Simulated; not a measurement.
## Pressure series in MgS

The parent structure is MgS in the rock salt structure (space group Fm-3m, No. 225; a = 5.182 Å).

Cell and atoms are relaxed at each pressure.

Calculations: DFT with PBEsol, PAW potentials and a 420 eV plane-wave cutoff, no spin-orbit coupling.

Notes on the quantities. enthalpy: H = E + PV relative to the base's energy.

| case | enthalpy | volume per atom | band gap | electron mass |
|---|---|---|---|---|
| base | – | 17.40 Å³ | 2.73 eV | 0.53 mₑ along k, 0.29 mₑ across (at X) |
| pressure −2 GPa | -0.22 eV/atom | 17.87 Å³ | 2.67 eV | 0.52 mₑ along k, 0.29 mₑ across (at X) |
| pressure −1 GPa | -0.11 eV/atom | 17.62 Å³ | 2.70 eV | 0.53 mₑ along k, 0.29 mₑ across (at X) |
| pressure 0.3 GPa | +0.03 eV/atom | 17.33 Å³ | 2.73 eV | 0.53 mₑ along k, 0.29 mₑ across (at X) |
| pressure 0.7 GPa | +0.08 eV/atom | 17.24 Å³ | 2.74 eV | 0.53 mₑ along k, 0.29 mₑ across (at X) |
| pressure 1.5 GPa | +0.16 eV/atom | ? | 2.76 eV | 0.51 mₑ along k, 0.28 mₑ across (at X) |
| pressure 3 GPa | +0.32 eV/atom | ? | 2.80 eV | 0.53 mₑ along k, 0.29 mₑ across (at X) |
| pressure 5 GPa | +0.53 eV/atom | 16.43 Å³ | 2.84 eV | 0.54 mₑ along k, 0.29 mₑ across (at X) |
| pressure 7.5 GPa | +0.78 eV/atom | 16.03 Å³ | 2.88 eV | 0.54 mₑ along k, 0.29 mₑ across (at X) |
| pressure 10 GPa | +1.03 eV/atom | 15.68 Å³ | 2.92 eV | 0.55 mₑ along k, 0.29 mₑ across (at X) |

Problem. What belongs in the blanks?

Solution. 
- pressure 1.5 GPa, volume per atom: 17.07 Å³
- pressure 3 GPa, volume per atom: 16.78 Å³

Load acts through the strain it causes; cell and atoms are relaxed under it. Masses are band curvatures over ±0.01 Å⁻¹ around the edge. Their dip at 1.5 GPa is numerical scatter, not an effect of pressure, and the other small changes in mass are no larger than this scatter, so they show no reliable trend. Along k means along the line from Γ to the band edge. Stability against distortions was not tested. Competing high-pressure phases were not computed. The base started in P3_121 and relaxed to Fm-3m at this level.
